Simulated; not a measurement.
**A self-consistent single point of the (001) slab of SrTe (cut from a parent of space group no. 225; 8 atoms in the cell) with the unnamed code**

Method of the run: PBE (plane waves, PAW; the unnamed code).

The input file:

Unnamed-code input:
```yaml
# SrTe
crystal:
  lattice:
    - [4.723459, 0.000000, 0.000000]
    - [-4.723459, 4.723459, 0.000000]
    - [0.000000, 0.000000, 24.019891]
  atoms:
    - { symbol: Sr, position: [0.000000, 0.000000, 0.430477] }
    - { symbol: Sr, position: [0.000000, 0.500000, 0.291425] }
    - { symbol: Sr, position: [0.000000, 0.000000, 0.708575] }
    - { symbol: Sr, position: [0.000000, 0.500000, 0.569523] }
    - { symbol: Te, position: [0.000000, 0.500000, 0.430477] }
    - { symbol: Te, position: [0.000000, 0.000000, 0.291425] }
    - { symbol: Te, position: [0.000000, 0.500000, 0.708575] }
    - { symbol: Te, position: [0.000000, 0.000000, 0.569523] }
basis:
  ecutwfc: 420.0
kpoints:
  mp_grid: { grid: [5, 5, 1] }
hamiltonian:
  xc: pbe
  pseudopotentials: { kind: paw }
scf:
  occupations: { method: fermi_dirac, width: 0.05 }
output:
  forces: true
  eigenvalues: true
  stress: true
```

Log, with long lists cut:

```
WARN dft: RAYON_NUM_THREADS=1 ignored (pool sized by the plan → 1); use --threads N
Pseudopotentials: kind: paw
Pseudopotential: Sr, paw, valence charge 10
Pseudopotential: Te, paw, valence charge 16
Crystal: 8 atoms, lattice volume = 535.909 Å³
Basis set: ecut = 420 eV, 10465 PW (Γ), exchange–correlation on 64×90×324 points (8 copies of the dense FFT grid, shifted against one another)
Bands: 63, of which v1, the nominal top of the filled ones, is band 52 counted from 1 (51 counted from 0)
Symmetry: 16 space group operations
Space group: P4/nmm (ITA 129), of the structure as read, at distance tolerance 8.1e-5 Å
k-points: 6 of 25
Initial density: superposition of atomic densities (neutral atoms: chi_scale 0, normalization atom), corrected by the library's trained network
Initial wavefunctions: pseudopotential atomic-orbital guess
Eigensolver: davidson
Functional: x = pbe(κ = 0.804, μ = 0.2195149727645171), c = pbe(β = 0.06672455060314922)
SCF iter   1: F=—  HF=-42109.892070 eV  |F-HF|=—  |Δ(HF+E_count)|=         —  Δρ=5.47e-4  dr2=6.48e-3  ethr=1.77e-3  ⟨swp⟩=20.0  Hψ=2491  notcnv=0  defer=1
all-band conjugate gradients solve this SCF's bands
preconditioner: auto → Resta (q_TF=auto, 2.076 Å⁻¹)
SCF iter   2: F=—  HF=-42109.897724 eV  |F-HF|=—  |Δ(HF+E_count)|=   5.65e-3  Δρ=3.10e-4  dr2=1.04e-3  ethr=6.23e-6  ⟨swp⟩=4.0  Hψ=987  notcnv=0  defer=22
SCF iter   3: F=—  HF=-42109.899032 eV  |F-HF|=—  |Δ(HF+E_count)|=   1.31e-3  Δρ=1.46e-4  dr2=1.99e-4  ethr=9.96e-7  ⟨swp⟩=2.0  Hψ=550  notcnv=0  defer=22
SCF iter   4: F=—  HF=-42109.899272 eV  |F-HF|=—  |Δ(HF+E_count)|=   2.41e-4  Δρ=3.94e-5  dr2=1.16e-5  ethr=1.92e-7  ⟨swp⟩=2.2  Hψ=473  notcnv=0  defer=22
SCF iter   5: F=—  HF=-42109.899591 eV  |F-HF|=—  |Δ(HF+E_count)|=   3.19e-4  Δρ=1.16e-5  dr2=1.13e-6  ethr=1.12e-8  ⟨swp⟩=2.0  Hψ=599  notcnv=0  defer=24
SCF iter   6: F=—  HF=-42109.899592 eV  |F-HF|=—  |Δ(HF+E_count)|=   8.10e-7  Δρ=3.39e-6  dr2=1.01e-7  ethr=1.08e-9  ⟨swp⟩=2.0  Hψ=594  notcnv=0  defer=24
SCF iter   7: F=-42109.899592 eV  HF=-42109.899592 eV  |F-HF|=6.26e-10  |Δ(HF+E_count)|=   5.73e-8  Δρ=9.49e-7  dr2=7.08e-9  ethr=9.62e-11  ⟨swp⟩=18.3  Hψ=1869  notcnv=0
SCF 1 converged in 7 iterations: F = -42109.899592 eV  dr2 = 7.08e-9
SCF converged after 7 iterations
Free energy (F): -42109.899592 eV
Harris-Foulkes:  -42109.899592 eV  (|F-HF|=6.26e-10)
Internal energy: -42109.899592 eV  (E = F + TS)
E sigma→0 (E₀):  -42109.899592 eV
Fermi energy:    2.809443 eV
--- Per-component energies (eV) ---
  E_band       = -1993.187585
  E_kinetic    = 1700.838049
  E_local      = -45204.113125  (includes V_loc(G=0)·N_el)
  E_nonlocal   = -431.863759
  E_hartree    = 22347.810202
  E_xc         = -1191.430660
  E_vxc        = -1066.098020  (∫ρ·V_xc dr)
  E_paw        = -29430.804463  (= ΣΔE_a)
  E_vpaw       = -1687.570263  (= ΣTr[D̂ρ^β])
  E_aug_tail   = -0.000717  (compensation charges beyond the density's cutoff)
  E_ewald      = 10099.664882
  E_smearing   = -0.000000  (= −TS)
  E_closure    = 0.000000  (closes the sum)
  Σ components = -42109.899592   (vs F -42109.899592, Δ=0.00e0)
--- Forces (eV/Å), atoms counted from 1 ---
  atom   1  Sr     0.00000000     0.00000000    -0.03055423
  atom   2  Sr     0.00000000     0.00000000     0.29496614
  atom   3  Sr     0.00000000     0.00000000    -0.29496614
  atom   4  Sr     0.00000000     0.00000000     0.03055423
  atom   5  Te     0.00000000     0.00000000    -0.08056485
  atom   6  Te     0.00000000     0.00000000    -0.27435648
  atom   7  Te     0.00000000     0.00000000     0.27435648
  atom   8  Te     0.00000000     0.00000000     0.08056485
  max |Σ_I F_I| component: 2.78e-17 eV/Å
--- Stress (GPa, compression-positive) ---
       -0.235989       0.000000       0.000000
        0.000000      -0.235989       0.000000
        0.000000       0.000000       0.049161
  P = ⅓ Tr σ = -0.1409 GPa (-1.409 kbar)
  The stress holds the Pulay correction. Without it, at fixed plane waves, as pw.x and ABINIT print it: P = -0.1470 GPa
--- Band table (eV; the first three rows and the last of 6) ---
  k-point 0: bands = ["-33.2230", "-33.2202", "-33.2097", "-33.2096", "-33.2025", "-33.2025", "-33.2023", "-33.2023", "-33.1991", "-33.1990", "-33.1795", "-33.1792", "-33.1147", "-33.1147", "-33.1039", "-33.1039", "-33.0961", "-33.0961", "-33.0961", [...]
  k-point 1: bands = ["-33.2219", "-33.2197", "-33.2098", "-33.2097", "-33.2025", "-33.2025", "-33.2023", "-33.2023", "-33.1990", "-33.1989", "-33.1761", "-33.1759", "-33.1147", "-33.1147", "-33.1038", "-33.1038", "-33.0961", "-33.0961", "-33.0961", [...]
  k-point 2: bands = ["-33.2200", "-33.2191", "-33.2098", "-33.2098", "-33.2025", "-33.2024", "-33.2024", "-33.2024", "-33.1988", "-33.1988", "-33.1700", "-33.1700", "-33.1148", "-33.1148", "-33.1036", "-33.1036", "-33.1001", "-33.1000", "-33.0962", [...]
  k-point 5: bands = ["-33.2218", "-33.2214", "-33.2134", "-33.2133", "-33.2026", "-33.2026", "-33.2023", "-33.2023", "-33.1985", "-33.1985", "-33.1903", "-33.1902", "-33.1033", "-33.1033", "-33.1011", "-33.1011", "-33.0962", "-33.0962", "-33.0962", [...]
```

The run converged in 7 iterations.

The starting cell has typed, rounded lattice constants, without a prior relaxation at this level. The slab is cut from that crystal, and its faces are unrelaxed. Its lattice was rescaled by up to half a per cent. Spin-orbit coupling is off. Spin polarisation is off, though cut faces can carry moments; a gap of a slab can lie between surface states.
